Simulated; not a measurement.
V_Zn in an ideal free-standing model of monolayer ZnO (start: the Zn site; 32-site cell, 2×2×1 Γ-centred sampling), charge 0. These are PBE, PAW (plane waves to 420 eV) values and carry that method's errors.

| Quantity | Result |
|---|---|
| total energy of the defect cell | -58858.1276 eV |
| total energy of the perfect cell | -62182.4568 eV |
| μ(Zn) in hcp Zn, atoms added −1 | -3319.0322 eV |
| Δμ(Zn), Zn-rich | 0.000 eV |

Question: Work out the formation energy.

Answer: E_f = E(defect) − E(perfect) − Σ n μ = 3324.329 − (3319.032) = 5.30 eV.
